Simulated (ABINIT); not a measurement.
ABINIT run on SiSe2 (Ibam, 6 atoms in the cell): self-consistent single point

Method of the run: PBE, norm-conserving pseudopotentials (PseudoDojo nc-sr-05 PBE standard) (plane waves; ABINIT 10.0.3).

This input was run:

```
# SiSe2, PseudoDojo nc-sr-05 PBE standard
pp_dirpath "./"
pseudos "Si.upf, Se.upf"
acell 3*1.0
rprim
        -6.3418774105    8.9738936261    5.5762246355
         6.3418774105   -8.9738936261    5.5762246355
         6.3418774105    8.9738936261   -5.5762246355
natom 6
ntypat 2
znucl 14 34
typat 1 1 2 2 2 2
xred
         0.7500000000    0.7500000000    0.0000000000
         0.2500000000    0.2500000000    0.0000000000
         0.3736400000    0.6892700000    0.0629100000
         0.6263600000    0.3107300000    0.9370900000
         0.1263600000    0.1892700000    0.3156300000
         0.8736400000    0.8107300000    0.6843700000
ecut 43
occopt 1
nband 38
kptopt 1
ngkpt 3 3 3
nshiftk 1
shiftk 0 0 0
nstep 60
tolvrs 1.0e-10
diemac 9
prtwf 0
prtden 0
prtvol 1
enunit 1
```

Output (repeated stretches shortened):

```
 Symmetries : space group Ib a m (# 72); Bravais oI (body-center ortho.)

 -outvars: echo values of preprocessed input variables --------
            acell      1.0000000000E+00  1.0000000000E+00  1.0000000000E+00 Bohr
           diemac      9.00000000E+00
             ecut      4.30000000E+01 Hartree
           enunit           1
              ixc     -101130
         kptrlatt        3    0    0      0    3    0      0    0    3
          kptrlen      3.34573478E+01
            natom           6
            nband          38
            ngfft          75      75      75
             nkpt           8
            nstep          60
             nsym           8
           ntypat           2
            rprim     -6.3418774105E+00  8.9738936261E+00  5.5762246355E+00
                       6.3418774105E+00 -8.9738936261E+00  5.5762246355E+00
                       6.3418774105E+00  8.9738936261E+00 -5.5762246355E+00
          spgroup          72
           tolvrs      1.00000000E-10
            typat      1  1  2  2  2  2
             xred      7.5000000000E-01  7.5000000000E-01  0.0000000000E+00
                       2.5000000000E-01  2.5000000000E-01  0.0000000000E+00
                       3.7364000000E-01  6.8927000000E-01  6.2910000000E-02
                       6.2636000000E-01  3.1073000000E-01  9.3709000000E-01
                       1.2636000000E-01  1.8927000000E-01  3.1563000000E-01
                       8.7364000000E-01  8.1073000000E-01  6.8437000000E-01
            znucl       14.00000   34.00000

== DATASET  1 ==================================================================

 Real(R)+Recip(G) space primitive vectors, cartesian coordinates (Bohr,Bohr^-1):
 R(1)= -6.3418774  8.9738936  5.5762246  G(1)=  0.0000000  0.0557172  0.0896664
 R(2)=  6.3418774 -8.9738936  5.5762246  G(2)=  0.0788410  0.0000000  0.0896664
 R(3)=  6.3418774  8.9738936 -5.5762246  G(3)=  0.0788410  0.0557172  0.0000000
 Unit cell volume ucvol=  1.2694015E+03 bohr^3
 Angles (23,13,12)=  1.18050861E+02  8.65199623E+01  1.26188637E+02 degrees

 getcut: wavevector=  0.0000  0.0000  0.0000  ngfft=  75  75  75
         ecut(hartree)=     43.000   => boxcut(ratio)=   2.03454

12 -101130 2 -1 1510                          pspcod,pspxc,lmax,lloc,mmax
     nproj     2     2     2

12 -101130 2 -1 1214                          pspcod,pspxc,lmax,lloc,mmax
     nproj     2     2     2

   9.85101914E+03                                ecore*ucvol(ha*bohr**3)

_setup2: Arith. and geom. avg. npw (full set) are   17103.074   17103.064

--- !BeginCycle
solver: {iscf: 7, nstep: 60, nline: 4, wfoptalg: 0, }
tolerances: {tolvrs: 1.00E-10, }
...

     iter   Etot(hartree)      deltaE(h)  residm     vres2
 ETOT  1  -483.07818232933    -4.831E+02 1.834E+00 3.167E+03
 ETOT  2  -492.67220919027    -9.594E+00 2.494E-02 8.271E+03
 ETOT  3  -493.35242097959    -6.802E-01 9.642E-03 1.386E+03
 ETOT  4  -493.43019677223    -7.778E-02 2.987E-03 6.875E+02
 ETOT  5  -493.49739829913    -6.720E-02 8.297E-04 5.948E+01
 ETOT  6  -493.50368106315    -6.283E-03 6.020E-04 1.292E+00
   [... 4 lines left out ...]
 ETOT 11  -493.50381663656    -1.805E-10 1.501E-04 1.713E-06
 ETOT 12  -493.50381663662    -5.650E-11 2.674E-04 4.101E-08
 ETOT 13  -493.50381663663    -6.025E-12 1.052E-04 6.903E-09
 ETOT 14  -493.50381663664    -1.739E-11 1.849E-04 1.741E-10
 ETOT 15  -493.50381663661     2.871E-11 6.642E-05 2.538E-11

 At SCF step   15       vres2   =  2.54E-11 < tolvrs=  1.00E-10 =>converged.

 Cartesian components of stress tensor (hartree/bohr^3)
  sigma(1 1)= -4.23863381E-05  sigma(3 2)=  0.00000000E+00
  sigma(2 2)= -4.56512237E-05  sigma(3 1)=  0.00000000E+00
  sigma(3 3)= -5.08820797E-05  sigma(2 1)=  0.00000000E+00

 ----iterations are completed or convergence reached----

 reduced coordinates (array xred) for    6 atoms
       0.750000000000      0.750000000000      0.000000000000
       0.250000000000      0.250000000000      0.000000000000
       0.373640000000      0.689270000000      0.062910000000
       0.626360000000      0.310730000000      0.937090000000
       0.126360000000      0.189270000000      0.315630000000
       0.873640000000      0.810730000000      0.684370000000
 cartesian forces (eV/Angstrom) at end:
    1     -0.00000000000000     0.00000000000000    -0.00000000000000
    2     -0.00000000000000    -0.00000000000000    -0.00000000000000
    3      0.21368729949074    -0.17552293971326    -0.00000000000000
    4     -0.21368729949074     0.17552293971326    -0.00000000000000
    5      0.21368729949074     0.17552293971326     0.00000000000000
    6     -0.21368729949074    -0.17552293971326    -0.00000000000000
 frms,max,avg= 1.3035896E-01 2.1368730E-01   0.000E+00  0.000E+00  0.000E+00 e/A
 length scales=  1.000000000000  1.000000000000  1.000000000000 bohr
              =  0.529177208590  0.529177208590  0.529177208590 angstroms
 Fermi (or HOMO) energy (eV) =   0.90354   Average Vxc (eV)=  -8.01559
 Eigenvalues (   eV  ) for nkpt=   8  k points:
 kpt#   1, nband= 38, wtk=  0.03704, kpt=  0.0000  0.0000  0.0000 (reduced coord)
 -46.14203  -46.14147  -46.14139  -46.14122  -46.13942  -46.13939  -46.13854  -46.13850
 -45.97219  -45.97205  -45.97196  -45.97171  -45.91572  -45.91571  -45.91550  -45.91537
 -45.88550  -45.88539  -45.88481  -45.88473  -13.41623  -11.71916  -11.33745  -11.17865
  -6.65297   -5.33220   -3.97876   -2.88894   -2.83599   -2.02969   -1.89463   -0.51501
  -0.50955    0.12349    0.36660    0.49948    3.81061    4.17635
 prteigrs : prtvol=0 or 1, do not print more k-points.

--- !EnergyTerms
comment             : Components of total free energy in Hartree
kinetic             :  3.16710582632616E+02
hartree             :  1.80638341547861E+02
xc                  : -9.99514839604498E+01
Ewald energy        : -2.18911591612000E+02
psp_core            :  7.76036504424497E+00
local_psp           : -4.68520957668157E+02
non_local_psp       : -2.11229072620729E+02
total_energy        : -4.93503816636614E+02
total_energy_eV     : -1.34289217908740E+04
band_energy         : -7.30158897386078E+01
...

-Cartesian components of stress tensor (GPa)         [Pressure=  1.3624E+00 GPa]
- sigma(1 1)= -1.24704891E+00  sigma(3 2)=  0.00000000E+00
- sigma(2 2)= -1.34310514E+00  sigma(3 1)=  0.00000000E+00
- sigma(3 3)= -1.49700222E+00  sigma(2 1)=  0.00000000E+00

 Calculation completed.
```

The run converged in 15 iterations.

The starting cell comes from a database of computed structures (which also holds hypothetical and non-ambient phases and stackings), without a prior relaxation at this level. Its lattice was rescaled by a random factor within 2.5 % of one.

Cost on one core of a shared machine: roughly 9 min.
